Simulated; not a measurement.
## A computed series for AlAs: carrier doping

The parent structure is AlAs in the zinc blende structure (space group F-43m, No. 216).

```
CELL_PARAMETERS angstrom
      0.00000     2.83898     2.83898
      2.83898     0.00000     2.83898
      2.83898     2.83898     0.00000
ATOMIC_POSITIONS crystal
  As 0.75000 0.75000 0.75000
  Al 0.00000 0.00000 0.00000
```

Carriers are added at fixed cell with a uniform background; the Fermi–Dirac width is that of 300 K.

All numbers come from r2SCAN (PAW, no spin-orbit coupling).

Notes on the quantities. Fermi level from band edge: Fermi level relative to the doped band's edge (positive inside the band; to 0.05 eV).

```csv
electron density (10^21 cm⁻³),Fermi level from band edge (eV)
0.7,0.35
2,?
5,0.95
7,1.10
```

Question: Fit E_F = C n^s, fitted as a line in log–log form (a parabolic band gives s = 2/3) to the rows shown and predict the withheld row.

Answer: Least squares on the printed values gives C = 0.42 eV, s = 0.50 (largest residual 0.01 eV); this predicts 0.59 eV, and the run gives 0.60 eV, in agreement.

Carriers are added with a uniform compensating background; total energy and stress of such cells depend on the potential's zero and are not compared; many-body gap narrowing is missing at this level. Whether these cells are dynamically stable was not tested.
